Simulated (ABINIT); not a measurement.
Band structure of ZrSiS (P4/nmm, 6 atoms in the cell).

```xyz
6
Lattice="3.5543 0.0000 0.0000 0.0000 3.5543 0.0000 0.0000 0.0000 8.1176" Properties=species:S:1:pos:R:3 pbc="T T T"
Zr     0.0000     1.7771     5.9326
Zr     1.7771     0.0000     2.1850
Si     0.0000     0.0000     0.0000
Si     1.7771     1.7771     0.0000
S      1.7771     0.0000     5.0535
S      0.0000     1.7771     3.0641
```

Computed with PBEsol, norm-conserving pseudopotentials (PseudoDojo nc-sr-04 PBEsol standard) (plane waves; ABINIT).

Settings: pseudos = [Zr.upf, Si.upf, S.upf]; ecut = 33 Ha; occopt = 3; tsmear = 0.1 eV; ngkpt = 6 6 3; nshiftk = 1; shiftk = 0 0 0; potentials = PseudoDojo nc-sr-04 PBEsol standard; kptopt = 1; nstep = 80; tolvrs1 = 1e-10; ndtset = 2; getden2 = 1.

The starting cell comes from a database of computed structures (which also holds hypothetical and non-ambient phases and stackings), without a prior relaxation at this level.

Levels in eV from the Fermi level, bands 19 to 26:
```csv
point,19,20,21,22,23,24,25,26
Γ,-2.21,-2.11,-2.11,-1.20,0.27,0.78,1.29,1.29
X,-1.85,-1.85,-0.58,-0.58,0.71,0.71,2.22,2.22
M,-3.81,-3.81,-2.15,-2.15,2.89,2.89,2.98,2.98
Z,-2.62,-2.47,-2.04,-2.04,1.20,1.21,1.37,1.45
R,-1.93,-1.93,-0.36,-0.36,0.77,0.77,1.85,1.85
A,-3.60,-3.60,-2.14,-2.14,1.20,1.20,3.02,3.02
```

Bands cross the Fermi level along this path, so the cell is metallic at this level.
